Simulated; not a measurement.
# (LaScO3)3/(KNbO3)4 cubic perovskite (001) superlattice on SrTiO3 (LaScO3 and KNbO3 held in this type, which need not be the stable form; untilted, as the cell's symmetry holds it, where a distortion can lie lower; ending in P4mm with a mean c/a of 1.10, so no longer cubic)

A (001) superlattice of 3 unit cells of LaScO3 and 4 of KNbO3 (both in the cubic perovskite type), in-plane lattice that of SrTiO3; the cell holds La3O21Sc3K4Nb4 (LaScO3 and KNbO3 held in this type, which need not be the stable form; untilted, as the cell's symmetry holds it, where a distortion can lie lower; ending in P4mm with a mean c/a of 1.10, so no longer cubic).

Computed with PBE (plane waves to 420 eV, PAW). Spin–orbit coupling is left out; the runs are not spin-polarised. Its k-point mesh 9×9×2, Fermi–Dirac width 0.05 eV.

period: 30.44 Å
in-plane lattice vector: 3.936 Å
strain of bulk LaScO3 held on this lattice, in plane and along the normal: -3.30 %, then +1.70 %
strain of bulk KNbO3 held on this lattice, in plane and along the normal: -2.23 %, then +0.92 %
band offsets: not given, since the middle of a layer isn't like its bulk (the averaged potential bends, or planes rumple or pair)

```xyz
35
Lattice="3.9365 0.0000 0.0000 0.0000 3.9365 0.0000 0.0000 0.0000 30.4415" Properties=species:S:1:pos:R:3 pbc="T T T"
La     0.0000     0.0000    -0.0074
O      1.9682     1.9682    -0.6192
Sc     1.9682     1.9682     2.0265
O      1.9682     0.0000     1.4166
O      0.0000     1.9682     1.4166
La     0.0000     0.0000     4.7979
O      1.9682     1.9682     4.0031
Sc     1.9682     1.9682     6.8189
O      1.9682     0.0000     6.2127
O      0.0000     1.9682     6.2127
La     0.0000     0.0000     9.5874
O      1.9682     1.9682     8.7942
Sc     1.9682     1.9682    11.6268
O      1.9682     0.0000    11.0071
O      0.0000     1.9682    11.0071
K      0.0000     0.0000    13.6556
O      1.9682     1.9682    13.6082
Nb     1.9682     1.9682    15.6700
O      1.9682     0.0000    15.6306
O      0.0000     1.9682    15.6306
K      0.0000     0.0000    17.6902
O      1.9682     1.9682    17.6651
Nb     1.9682     1.9682    19.7443
O      1.9682     0.0000    19.7014
O      0.0000     1.9682    19.7014
K      0.0000     0.0000    21.7512
O      1.9682     1.9682    21.7331
Nb     1.9682     1.9682    23.8145
O      1.9682     0.0000    23.7728
O      0.0000     1.9682    23.7728
K      0.0000     0.0000    25.8247
O      1.9682     1.9682    25.8021
Nb     1.9682     1.9682    27.9033
O      1.9682     0.0000    27.9006
O      0.0000     1.9682    27.9006
```
